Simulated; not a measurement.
Response to strain in cubic anti-perovskite Mn3GeN

The parent structure is Mn$_{3}$GeN in the anti-perovskite structure (space group Pm-3m, No. 221; a = 3.7646 Å; run as a ferromagnet; the real compound is an antiferromagnet, cubic only at high temperature and tetragonally distorted at room temperature). Axes: x, y, z lie along the cube axes.

Strains are applied to the cell and any free atomic positions relax; under biaxial strain the out-of-plane vector relaxes too; under stress the whole cell relaxes.

Level of theory: PBE, PAW, 420 eV (no spin-orbit coupling).

Notes on the quantities. energy relative to the base: free energy F; pressure: mean of the normal stresses, compression positive.

```tsv
case	energy relative to the base	volume per atom	pressure	largest site moment
base	0 meV/atom	10.67 Å³	0.0 GPa	0.75 μB
biaxial strain +2.31 %, plane normal [001], relaxed out of plane	+16 meV/atom	?	?	0.99 μB
isotropic strain −0.81 %	+4.7 meV/atom	10.41 Å³	6.0 GPa	?
uniaxial strain ε_zz = −3.76 %	+24 meV/atom	10.27 Å³	10.4 GPa	0.87 μB
uniaxial stress, 8 GPa compression along z	?	10.56 Å³	–	0.88 μB
```

Q: Complete the table.

A: 
- biaxial strain +2.31 %, plane normal [001], relaxed out of plane, volume per atom: 11.04 Å³
- biaxial strain +2.31 %, plane normal [001], relaxed out of plane, pressure: -6.2 GPa
- isotropic strain −0.81 %, largest site moment: 0.70 μB
- uniaxial stress, 8 GPa compression along z, energy relative to the base: +4.9 meV/atom

Other magnetic orders, such as the real material's antiferromagnetic one, are not covered here. Without a gap, meshes like the base's 12×12×12 leave anisotropic stresses uncertain by several tenths of a GPa, and small strain energies with them. Beyond what the load breaks, stability against distortions was not tested.
